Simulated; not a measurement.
Consider ZrGe2 (space group Cmcm, No. 63).

```
CELL_PARAMETERS angstrom
      1.89763    -7.45842     0.00000
      1.89763     7.45842     0.00000
      0.00000     0.00000     3.76411
ATOMIC_POSITIONS crystal
  Zr 0.10453 0.89547 0.75000
  Zr 0.89547 0.10453 0.25000
  Ge 0.44046 0.55954 0.75000
  Ge 0.55954 0.44046 0.25000
  Ge 0.25024 0.74976 0.25000
  Ge 0.74976 0.25024 0.75000
```

The other end (x = 1) is ZrC$_{2}$ (space group Cmcm, No. 63; a hypothetical phase, not in the database extracts checked): 9.85 Å³/atom, gap zero; this end may not be an ambient phase.

Level of theory: PBEsol, PAW, cutoff 420 eV, no spin-orbit coupling.

Before the change:

The shortest interatomic distance comes out as 2.588 Å. The band gap comes out as zero.

Perturbation: a fraction x = 0.5 of the Ge sites is given to C, ordered in a cell of 12 atoms (starting symmetry Pmmn) and fully relaxed.

Tabulated Pauling electronegativity and covalent radius: Ge 2.01, 1.20 Å; C 2.55, 0.76 Å.

Starting cell:

```xyz
12
Lattice="0.0000 0.0000 -3.4610 -3.4897 0.0000 0.0000 0.0000 13.7158 0.0000" Properties=species:S:1:pos:R:3 pbc="T T T"
Zr    -1.7448     5.4242    -0.8653
Zr     0.0000    12.2821    -0.8653
Zr    -1.7448     8.2916    -2.5958
Zr     0.0000     1.4337    -2.5958
C     -1.7448     0.8166    -0.8653
Ge     0.0000     7.6746    -0.8653
Ge    -1.7448    12.8992    -2.5958
C      0.0000     6.0413    -2.5958
C     -1.7448     3.4256    -2.5958
Ge    -3.4897    10.2835    -2.5958
Ge    -1.7448    10.2902    -0.8653
C      0.0000     3.4323    -0.8653
```

Question: Estimate the effect on the mixing energy.

Answer: The mixing energy amounts to +0.31 eV/atom (to 0.01 eV only: unlike meshes or grids) (against an end that may be hypothetical).

Question: What does the calculation give for the shortest interatomic distance after the change?

Answer: The shortest interatomic distance drops by 0.546 Å, from 2.588 Å to 2.042 Å.

Question: How does this affect the band gap?

Answer: The band gap is still zero.

Each cell is one ordered arrangement of few atoms, which overstates ordering effects compared with a random alloy. No phonon test of stability was made. All final runs are without spin polarisation.
